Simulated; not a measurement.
Starting geometry of a relaxation of a model of amorphous carbon (C96), as a relaxation without the moments of this run left it. It is a model cell: composition and starting density were chosen by hand, and all elements were melted together.

```
CELL_PARAMETERS angstrom
      9.40700     0.07572    -0.19335
      0.07572    10.16456     0.14841
     -0.19335     0.14841     9.54515
ATOMIC_POSITIONS crystal
  C  0.29344 0.51356 0.25950
  C  0.73668 0.23281 0.41722
  C  0.86105 0.17459 0.38160
  C  0.71584 0.37323 0.13411
  C  0.65715 0.23520 0.65529
  C  0.57443 0.36769 0.19676
  C  0.41744 0.72168 0.76386
  C  0.40919 0.19859 0.65455
  C  0.28063 0.26825 0.70626
  C  0.35216 0.27015 0.30764
  C  0.46336 0.53715 0.64333
  C  0.55502 0.43678 0.59264
  C  0.56879 0.89869 0.60207
  C  0.94335 0.02718 0.54346
  C  0.89698 0.67109 0.58570
  C  0.17911 0.60789 0.04221
  C  0.91801 0.27163 0.60509
  C  0.73008 0.07689 0.05744
  C  0.96877 0.11263 0.04252
  C  0.92560 0.79773 0.53039
  C  0.93365 0.37770 0.82452
  C  0.28063 0.16499 0.39195
  C  0.62092 0.01659 0.98489
  C  0.76038 0.01984 0.19337
  C  0.13640 0.04145 0.22224
  C  0.49273 0.67484 0.64740
  C  0.88467 0.40722 0.95327
  C  0.91512 0.53916 0.14946
  C  0.24405 0.92148 0.75903
  C  0.93205 0.24118 0.76670
  C  0.95503 0.61402 0.71299
  C  0.99790 0.08249 0.18822
  C  0.69806 0.45108 0.55209
  C  0.42882 0.56827 0.28003
  C  0.19641 0.16911 0.76680
  C  0.96057 0.47247 0.71802
  C  0.50205 0.26704 0.27818
  C  0.26375 0.98758 0.50495
  C  0.71075 0.65201 0.37055
  C  0.16972 0.57383 0.18799
  C  0.77729 0.49607 0.18379
  C  0.02346 0.91311 0.57080
  C  0.68304 0.55971 0.26202
  C  0.28694 0.05501 0.82230
  C  0.80173 0.31567 0.03532
  C  0.44158 0.07760 0.76622
  C  0.81499 0.17270 0.83890
  C  0.45074 0.70663 0.31050
  C  0.14876 0.88732 0.87686
  C  0.57674 0.08186 0.85338
  C  0.60080 0.89438 0.07348
  C  0.81131 0.85882 0.44539
  C  0.27933 0.39371 0.75144
  C  0.69472 0.89579 0.20561
  C  0.12965 0.22870 0.43310
  C  0.19515 0.00720 0.96582
  C  0.06650 0.09438 0.94370
  C  0.04750 0.80236 0.85980
  C  0.34846 0.62255 0.84147
  C  0.55232 0.49260 0.25507
  C  0.95940 0.40967 0.59257
  C  0.63430 0.00361 0.51883
  C  0.71014 0.80425 0.34012
  C  0.82574 0.17310 0.99561
  C  0.87498 0.08612 0.27018
  C  0.02351 0.67617 0.82625
  C  0.18091 0.93055 0.60362
  C  0.79127 0.98379 0.49416
  C  0.26598 0.38097 0.30547
  C  0.94059 0.52476 0.00947
  C  0.31692 0.92742 0.22834
  C  0.05876 0.59362 0.95457
  C  0.38522 0.85450 0.76354
  C  0.03607 0.54656 0.23988
  C  0.35737 0.50615 0.74966
  C  0.98056 0.17361 0.49650
  C  0.06374 0.16740 0.81576
  C  0.24347 0.01795 0.34537
  C  0.58042 0.73451 0.40645
  C  0.68564 0.15066 0.77747
  C  0.53514 0.09281 0.46101
  C  0.80027 0.57315 0.49195
  C  0.92970 0.48402 0.46395
  C  0.22952 0.99527 0.12123
  C  0.47939 0.94272 0.70711
  C  0.37964 0.10709 0.51273
  C  0.30586 0.65344 0.98034
  C  0.75743 0.30044 0.56022
  C  0.13236 0.35582 0.37595
  C  0.38381 0.74723 0.06420
  C  0.36967 0.79720 0.21950
  C  0.02792 0.46604 0.36676
  C  0.50510 0.80529 0.03841
  C  0.59097 0.19388 0.37153
  C  0.55604 0.76694 0.55662
  C  0.52790 0.29315 0.63237
```

Level of theory: PBE-D3(BJ), scalar-relativistic without spin-orbit coupling (plane waves to 420 eV, PAW). Sampling: one k-point at (1/4, 1/4, 1/4); Fermi-Dirac width 0.01 eV; collinear spin, started from moments on atoms (at the end a net moment of 0.0 μB, with unpaired spins of both signs, a broken-symmetry state; no other order was tried). One k-point is coarse where levels lie close to the Fermi energy, as here: forces can move by some tenths of an eV/Å on a denser mesh. The cell may change its volume and shape.

Cut-offs for bonds: C-C 1.82 Å.

What does the relaxation do?

The energy falls by 0 meV/atom in 7 steps, and the largest force component goes from 0.63 to 0.028 eV/Å. The run converged. The volume changes by +0.1 %, to 913.0 Å³ (the energy change holds a step of up to some meV/atom where a fresh plane-wave basis is taken at the new cell). Stress components of up to 0.0 GPa stay. Mean coordination at one set of cut-offs (metal atoms count anions alone where O, N, F or Cl are present): C 3.15 to 3.15.

How do the atoms move (Å, apart from the cell's own change and a common shift)?


```
atom     dx     dy     dz
----  -----  -----  -----
C53    0.04  -0.02  -0.01
C11    0.02   0.00   0.03
C77    0.01   0.03   0.02
C35    0.02   0.01   0.02
C26    0.02   0.00   0.01
C8     0.00  -0.01  -0.02
C75    0.01   0.01   0.01
C73   -0.01   0.00  -0.02
C21   -0.02   0.01   0.00
C85   -0.01   0.00  -0.02
C9     0.01  -0.01  -0.01
C59   -0.01   0.00   0.00
C70   -0.01   0.01   0.00
C96    0.01  -0.01  -0.01
C27   -0.01   0.01   0.00
C93    0.00   0.00   0.01
C72   -0.01   0.01   0.00
C84   -0.01  -0.01   0.01
C71   -0.01  -0.01   0.01
C40    0.00  -0.01   0.00
C36   -0.01   0.01   0.00
C57    0.00   0.01   0.01
C25   -0.01  -0.01   0.00
C51    0.01   0.00  -0.01
C46    0.00  -0.01  -0.01
C68    0.00   0.00  -0.01
C30    0.00   0.01   0.01
C95    0.01  -0.01   0.00
C81    0.00  -0.01  -0.01
C67   -0.01   0.01   0.00
C49    0.00   0.01   0.00
C52    0.00   0.00  -0.01
C29   -0.01   0.01   0.00
C74    0.00  -0.01   0.00
C32   -0.01   0.00   0.00
C44    0.01   0.00   0.01
C62    0.00   0.00  -0.01
C12    0.01   0.00   0.00
C86    0.00   0.00  -0.01
C56    0.00   0.00   0.01
C13    0.00   0.00  -0.01
C90   -0.01   0.00   0.00
C78   -0.01   0.00   0.00
C24   -0.01   0.00   0.00
C31    0.00   0.01   0.00
C7     0.00   0.01   0.00
C87   -0.01   0.00   0.00
C82    0.01   0.00   0.00
C42    0.00   0.01   0.00
C91   -0.01   0.00   0.00
C61    0.01   0.00   0.00
C1     0.00  -0.01   0.00
C79    0.00  -0.01   0.00
C17    0.01   0.00   0.00
C48    0.00  -0.01   0.00
C16   -0.01   0.00   0.00
C19    0.00   0.00   0.00
C20    0.00   0.01   0.00
C50    0.00   0.00   0.00
C58    0.00   0.00   0.01
C63    0.00   0.00   0.00
C5     0.01   0.00   0.00
C18    0.00   0.00   0.00
C65    0.00   0.00   0.00
C15    0.00   0.00   0.00
C4    -0.01   0.00   0.00
C54    0.00   0.00   0.00
C66    0.00   0.00   0.00
C83    0.00   0.00   0.00
C41    0.00   0.00   0.00
C88    0.00   0.00   0.00
C47    0.00   0.00   0.00
C23    0.00   0.00   0.00
C45    0.00   0.00   0.00
C38    0.00   0.00   0.00
C3     0.00   0.00   0.00
C14    0.00   0.00   0.00
C22    0.00   0.00   0.00
C92    0.00   0.00   0.00
C28    0.00   0.00   0.00
C6     0.00   0.00   0.00
C80    0.00   0.00   0.00
C33    0.00   0.00   0.00
C39    0.00   0.00   0.00
C76    0.00   0.00   0.00
C2     0.00   0.00   0.00
C10    0.00   0.00   0.00
C43    0.00   0.00   0.00
C89    0.00   0.00   0.00
C37    0.00   0.00   0.00
C64    0.00   0.00   0.00
C69    0.00   0.00   0.00
C55    0.00   0.00   0.00
C34    0.00   0.00   0.00
C60    0.00   0.00   0.00
C94    0.00   0.00   0.00
```
